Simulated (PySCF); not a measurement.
PySCF 2.14.0, PBE0/def2-svp, df: In(F)(Vi)2 (C=[CH][In]([F])[CH]=C), 12 atoms. The geometry is a generated start, not checked to be a minimum at this level.

- task: energy
- method: pbe0
- basis: def2-svp
- two-electron scheme: density fitting
- mol.max_memory: 3000 MB
- mf.max_cycle: 100
- mf.conv_tol: 1e-09 (default)
- mf.grids.level: 3 (default)
- effective core potentials: those of the basis set, past Kr
- basis functions: 126
- grid points: 151456

```xyz
12

In    -0.3658     0.0826     0.4378
F     -1.3836     1.0157     1.8816
C      0.4311    -1.8366     1.2781
C      1.4251    -2.5176     0.7461
H     -0.0464    -2.1412     2.2032
H      1.8019    -3.4268     1.1997
H      1.9143    -2.2192    -0.1704
C     -0.4316     1.3558    -1.4053
C     -0.9407     2.5648    -1.3102
H     -0.0691     0.9423    -2.3341
H     -1.0270     3.2335    -2.1597
H     -1.3083     2.9468    -0.3667
```

With the defaults (mf.DIIS = CDIIS, mf.diis = true, mf.damp = 0, mf.diis_start_cycle = 1, newton = off, mf.init_guess = minao, mf.level_shift = 0, mf.diis_space = 8, mf.diis_damp = 0) it converges in 15 Fock builds. One run each on 2 threads, 1 BLAS thread, with these changes:
- mf.init_guess = atom
- mf.diis_damp = 0.3
- mf.diis = false
- mf.diis = false, mf.damp = 0.7, mf.diis_start_cycle = 999
- mf.level_shift = 0.1 Hartree
- mf.diis_space = 20
- mf.DIIS = EDIIS
- mf.damp = 0.3, mf.diis_start_cycle = 4
- newton = Hessian by the SCF's own integrals

Question: Which runs fail or end elsewhere than the default run?

Answer: No convergence: mf.DIIS = EDIIS; mf.diis = false (the run ends without SCF convergence in 100 cycles). The rest reach the solution of the defaults.

| setting | Fock builds | end |
|---|---|---|
| mf.init_guess = atom | 13 | same solution |
| mf.diis_damp = 0.3 | 14 | same solution |
| the defaults | 15 | same solution |
| mf.level_shift = 0.1 Hartree | 15 | same solution |
| mf.diis_space = 20 | 15 | same solution |
| mf.damp = 0.3, mf.diis_start_cycle = 4 | 16 | same solution |
| mf.diis = false, mf.damp = 0.7, mf.diis_start_cycle = 999 | 30 | same solution |
| newton = Hessian by the SCF's own integrals | 45 | same solution |
| mf.DIIS = EDIIS | 101 | no convergence |
| mf.diis = false | 101 | no convergence |

Under newton the count holds the products with the orbital Hessian.
